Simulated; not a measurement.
Generalised stacking-fault line: Ti (hcp), prismatic {10-10} plane, cut in the gap of 0.85 Å, slip along 1/3<11-20>

These are PBE (plane waves to 420 eV, PAW) values and carry that method's errors.

One fault in a tilted periodic cell of 12 layers (15.274 Å high, held); atoms relax along the normal alone, which with the held height raises the peaks somewhat. Slip vector 2.939 Å long. k-points: Γ-centred 14×9×3 mesh; occupations: Fermi-Dirac, 0.10 eV; spin polarisation not allowed. Scalar-relativistic, no spin-orbit coupling.

(fraction of slip, γ (mJ/m²)): (0.000, 0); (0.083, 151); (0.167, 514); (0.250, 889); (0.333, 1172); (0.417, 1349); (0.500, 1408); (0.583, 1349); (0.667, 1172); (0.750, 889); (0.833, 514); (0.917, 151)

```json
{
 "highest_fault_energy_on_the_line": "1410 mJ/m² at 0.50 of the slip",
 "inner minima (faults that can rest on this line)": "none on the points computed",
 "steepest rise (ideal shear stress of rigid slip, from neighbouring points)": "15 GPa",
 "pressure_of_the_held_cell_at_the_peak": "1.38 GPa"
}
```
